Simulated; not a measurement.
Take GaAs in the zinc blende structure (space group F-43m, No. 216; a = 5.6594 Å) as the base.

The other end (x = 1) is InAs in the zinc blende structure (space group F-43m, No. 216): 28.20 Å³/atom, gap zero.

Calculations: PBEsol (PAW, scalar-relativistic without spin-orbit coupling), earlier PAW set.

One thing is altered: In replaces 25.0 % of the Ga, ordered in a cell of 8 atoms (starting symmetry P-43m) and fully relaxed.

Tabulated Pauling electronegativity and covalent radius: Ga 1.81, 1.22 Å; In 1.78, 1.42 Å.

Starting cell:

```xyz
8
Lattice="-5.7725 0.0000 0.0000 0.0000 -5.7725 0.0000 0.0000 0.0000 5.7725" Properties=species:S:1:pos:R:3 pbc="T T T"
As    -1.4431    -1.4431     4.3294
As    -4.3294    -1.4431     1.4431
As    -1.4431    -4.3294     1.4431
As    -4.3294    -4.3294     4.3294
In     0.0000     0.0000     0.0000
Ga    -2.8863    -5.7725     2.8863
Ga    -5.7725    -2.8863     2.8863
Ga    -2.8863    -2.8863     0.0000
```

Task: What does the calculation give for the mixing energy after the change?

Result: The mixing energy is +0.02 eV/atom (to 0.01 eV only: unlike meshes or grids).

Task: What does the calculation give for the mean first-shell distances after the change?

Result: The mean first-shell distances comes out as Ga–As 2.468 Å (end compound 2.451 Å), In–As 2.593 Å (end compound 2.636 Å).

These are small ordered cells, not random alloys; other orderings at the same x differ. Whether these cells are dynamically stable was not tested. The final runs are not spin-polarised. The zero or small gap of InGa3As4 and InAs can change with the level of theory.
